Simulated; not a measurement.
## Effect of strain tensor (xx, yy, zz, yz, xz, xy) = (+0.08, +0.06, −0.51, +0.76, −1.65, +1.53) % on HgSe

Start from HgSe in the zinc blende structure (space group F-43m, No. 216; a = 6.133 Å). Axes: x, y, z lie along the cube axes.

The change: strain tensor (xx, yy, zz, yz, xz, xy) = (+0.08, +0.06, −0.51, +0.76, −1.65, +1.53) %, atoms relaxed at fixed cell.

Method: DFT with PBEsol, PAW potentials and a 420 eV plane-wave cutoff, no SOC, earlier PAW set. k-mesh 9×9×9 (Γ-centred); smearing 0.05 eV (Fermi–Dirac).

```tsv
quantity	base	changed	shift
volume per atom	28.84 Å³	28.72 Å³	-0.12 Å³
space group	F-43m (No. 216)	P1 (No. 1)	–
shortest interatomic distance	2.656 Å	2.651 Å	-0.005 Å
energy relative to the base (free energy F)	0 meV/atom	+4.6 meV/atom	+4.6 meV/atom
band gap	zero	zero	–
valley order (the lowest conduction-band minima on the path, energy above the VBM, named in the base's zone)	–	Γ 0.03 eV; L along [1-11] 0.69 eV; L along [111] 1.04 eV; L along [1-1-1] 1.06 eV	–
largest internal atomic displacement	–	0.035 Å	–
stress (xx, yy, zz, yz, xz, xy; compression positive) (rough)	–	(0.1, 0.1, 0.2, -0.3, 0.7, -0.7) GPa	–
```

Final structure:

```
HgSe
1.0
   -0.00368     3.09159     3.07411
    3.01861     0.06992     3.00051
    3.11582     3.11520    -0.02729
Se Hg
1 1
Direct
  0.25226   0.24021   0.25585
  0.99774   0.00979   0.99415
```

Cost of the whole job for the changed cell (relaxation, final SCF and bands): around 2.4 core-minutes (rough).

Without a gap, meshes like the base's 9×9×9 leave anisotropic stresses uncertain by several tenths of a GPa, and small strain energies with them. Spin-orbit coupling, missing from the scalar runs, can matter with Hg. Stability against distortions was not tested. The final runs are not spin-polarised. Gaps under 0.05 eV, about the width of the smearing, are given as zero. The zero or small gap of HgSe can change with the level of theory.
